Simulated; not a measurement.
A structure of Cd(S,Se) alloy cell Cd8S5Se3 (wurtzite start) off equilibrium:

```yaml
crystal:
  lattice:
    - [8.55401, 0.00000, 0.00000]
    - [0.00000, 7.40804, 0.00000]
    - [0.00000, 0.00000, 6.97700]
  atoms:
    - { symbol: Cd, position: [0.99937, 0.33374, 0.98686] }
    - { symbol: Cd, position: [0.50063, 0.33374, 0.98686] }
    - { symbol: Cd, position: [0.25000, 0.83249, 0.98688] }
    - { symbol: Cd, position: [0.75000, 0.83336, 0.00050] }
    - { symbol: Cd, position: [0.25000, 0.16702, 0.51449] }
    - { symbol: Cd, position: [0.75000, 0.15387, 0.51077] }
    - { symbol: Cd, position: [0.50958, 0.67288, 0.51071] }
    - { symbol: Cd, position: [0.99042, 0.67288, 0.51071] }
    - { symbol: Se, position: [0.99799, 0.33432, 0.37254] }
    - { symbol: Se, position: [0.50201, 0.33432, 0.37254] }
    - { symbol: Se, position: [0.25000, 0.83124, 0.37254] }
    - { symbol: S, position: [0.75000, 0.83347, 0.37114] }
    - { symbol: S, position: [0.25000, 0.16667, 0.87896] }
    - { symbol: S, position: [0.75000, 0.16475, 0.87750] }
    - { symbol: S, position: [0.50139, 0.66762, 0.87751] }
    - { symbol: S, position: [0.99861, 0.66762, 0.87751] }
```

Method: PBE (plane waves to 420 eV, PAW). No spin–orbit coupling. Its k-point mesh 3×4×4, Fermi–Dirac width 0.01 eV.

Q: What forces act on the atoms (eV/Å, in the order given), and what is the pressure?

A: 
| atom | Fx | Fy | Fz |
|---|---|---|---|
| Cd1 | 0.004 | -0.006 | 0.079 |
| Cd2 | -0.004 | -0.006 | 0.079 |
| Cd3 | 0.000 | 0.009 | 0.073 |
| Cd4 | 0.000 | 0.005 | 0.023 |
| Cd5 | 0.000 | 0.029 | -0.233 |
| Cd6 | 0.000 | 0.105 | -0.183 |
| Cd7 | -0.077 | -0.065 | -0.162 |
| Cd8 | 0.077 | -0.065 | -0.162 |
| Se9 | -0.045 | -0.008 | 0.097 |
| Se10 | 0.045 | -0.008 | 0.097 |
| Se11 | 0.000 | 0.015 | 0.104 |
| S12 | 0.000 | -0.004 | 0.112 |
| S13 | 0.000 | 0.005 | 0.025 |
| S14 | 0.000 | -0.085 | 0.014 |
| S15 | 0.069 | 0.040 | 0.019 |
| S16 | -0.069 | 0.040 | 0.019 |

Pressure: -0.47 GPa.
